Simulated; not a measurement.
## hcp Ru (1 0 0) on Si0.5Ge0.5, ordered in pairs of (001) planes (0 0 1), B on 1 of 3 substrate sites at each interface (film strained to the substrate, started from cuts of the bulks and a machine-learned relaxation; slabs B2Ge16Si12 and Ru32, which can lie off the formulas)

A periodic stack without vacuum, hcp Ru (1 0 0) on Si0.5Ge0.5, ordered in pairs of (001) planes (0 0 1), B on 1 of 3 substrate sites at each interface (film strained to the substrate, started from cuts of the bulks and a machine-learned relaxation; slabs B2Ge16Si12 and Ru32, which can lie off the formulas): substrate slab B2Ge16Si12, film Ru32, surface cells [[0, -1], [3, 1]] and [[2, 0], [1, 2]], film strained by -2.1 and +2.9 %, outermost planes Ge/Ge and Ru/Ru as cut, which need not be the usual terminations and can put a slab off its formula.

The start was prepared with a machine-learned potential, and the result is one local minimum, with the in-plane cell held and forces under 0.04 eV/Å; the film can end far from its bulk form.

These are PBE (plane waves to 420 eV, PAW) values and carry that method's errors. Scalar-relativistic, without spin–orbit coupling; the runs are not spin-polarised; PBE gaps are too small against experiment. Its k-point mesh 5×3×1, Fermi–Dirac width 0.05 eV.

The interface area comes out as 47.1 Å² and the period is 22.34 Å. The heights between the nearest atoms of the two slabs at the two interfaces is -0.11 and -0.12 Å. The Ge–Ru contacts across the interfaces within 1.22 times the sum of covalent radii is 38, mean 2.58 Å and the B–Ru contacts across the interfaces within 1.22 times the sum of covalent radii comes out as 4, mean 2.11 Å. The Ru–Si contacts across the interfaces within 1.22 times the sum of covalent radii comes out as 2, mean 2.71 Å.

```yaml
crystal:
  lattice:
    - [5.60106, -0.00012, 0.02589]
    - [2.81202, 8.40118, 0.24767]
    - [2.69641, 2.86979, 22.44207]
  atoms:
    - { symbol: B, position: [0.15971, 0.02009, 0.05949] }
    - { symbol: Ge, position: [0.50710, 0.38057, 0.00493] }
    - { symbol: Ge, position: [0.76166, 0.86766, 0.00013] }
    - { symbol: Ge, position: [0.73450, 0.13097, 0.08362] }
    - { symbol: Ge, position: [0.89134, 0.51862, 0.07242] }
    - { symbol: Ge, position: [0.25464, 0.77710, 0.04459] }
    - { symbol: Ge, position: [0.85455, 0.95248, 0.25382] }
    - { symbol: Ge, position: [0.21427, 0.28465, 0.25917] }
    - { symbol: Ge, position: [0.52311, 0.62761, 0.25345] }
    - { symbol: Ge, position: [0.51753, 0.08722, 0.32612] }
    - { symbol: Ge, position: [0.84742, 0.43300, 0.31704] }
    - { symbol: Ge, position: [0.16866, 0.76106, 0.32183] }
    - { symbol: Ge, position: [0.77664, 0.74069, 0.53264] }
    - { symbol: Ge, position: [0.28100, 0.12711, 0.49414] }
    - { symbol: Ge, position: [0.42978, 0.50702, 0.50455] }
    - { symbol: B, position: [0.69797, 0.99619, 0.51808] }
    - { symbol: Ge, position: [0.00696, 0.31332, 0.57171] }
    - { symbol: Ge, position: [0.25822, 0.79507, 0.57760] }
    - { symbol: Si, position: [0.37592, 0.02091, 0.12447] }
    - { symbol: Si, position: [0.74339, 0.32821, 0.14106] }
    - { symbol: Si, position: [0.04393, 0.65756, 0.13427] }
    - { symbol: Si, position: [0.06494, 0.14577, 0.19781] }
    - { symbol: Si, position: [0.37615, 0.48001, 0.19300] }
    - { symbol: Si, position: [0.69435, 0.82271, 0.18651] }
    - { symbol: Si, position: [0.30163, 0.90281, 0.38896] }
    - { symbol: Si, position: [0.68073, 0.23866, 0.38146] }
    - { symbol: Si, position: [0.98251, 0.56732, 0.38354] }
    - { symbol: Si, position: [0.95252, 0.05012, 0.45274] }
    - { symbol: Si, position: [0.31886, 0.37243, 0.43641] }
    - { symbol: Si, position: [0.61907, 0.69712, 0.44276] }
    - { symbol: Ru, position: [0.73358, 0.24120, 0.66632] }
    - { symbol: Ru, position: [0.24567, 0.24294, 0.66570] }
    - { symbol: Ru, position: [0.96783, 0.75581, 0.66841] }
    - { symbol: Ru, position: [0.48794, 0.74467, 0.67176] }
    - { symbol: Ru, position: [0.61228, 0.52419, 0.59794] }
    - { symbol: Ru, position: [0.12021, 0.54474, 0.59315] }
    - { symbol: Ru, position: [0.92983, 0.05302, 0.57269] }
    - { symbol: Ru, position: [0.46252, 0.00515, 0.59611] }
    - { symbol: Ru, position: [0.45660, 0.20755, 0.77102] }
    - { symbol: Ru, position: [0.95500, 0.20533, 0.76949] }
    - { symbol: Ru, position: [0.70692, 0.70143, 0.77205] }
    - { symbol: Ru, position: [0.20028, 0.70363, 0.77033] }
    - { symbol: Ru, position: [0.34275, 0.48289, 0.69862] }
    - { symbol: Ru, position: [0.85176, 0.48217, 0.69918] }
    - { symbol: Ru, position: [0.59717, 0.98462, 0.70335] }
    - { symbol: Ru, position: [0.10125, 0.98461, 0.69959] }
    - { symbol: Ru, position: [0.16908, 0.16324, 0.87259] }
    - { symbol: Ru, position: [0.67661, 0.16039, 0.87749] }
    - { symbol: Ru, position: [0.42405, 0.65881, 0.87816] }
    - { symbol: Ru, position: [0.91502, 0.65851, 0.87968] }
    - { symbol: Ru, position: [0.06672, 0.44154, 0.80671] }
    - { symbol: Ru, position: [0.56852, 0.43911, 0.80812] }
    - { symbol: Ru, position: [0.32199, 0.93856, 0.80411] }
    - { symbol: Ru, position: [0.81878, 0.93878, 0.80760] }
    - { symbol: Ru, position: [0.97436, 0.09789, 0.98076] }
    - { symbol: Ru, position: [0.42940, 0.12059, 0.00541] }
    - { symbol: Ru, position: [0.12827, 0.61416, 0.97978] }
    - { symbol: Ru, position: [0.63145, 0.63124, 0.98414] }
    - { symbol: Ru, position: [0.79888, 0.39030, 0.91135] }
    - { symbol: Ru, position: [0.28821, 0.38900, 0.91006] }
    - { symbol: Ru, position: [0.04559, 0.89783, 0.90656] }
    - { symbol: Ru, position: [0.52271, 0.90697, 0.90923] }
```
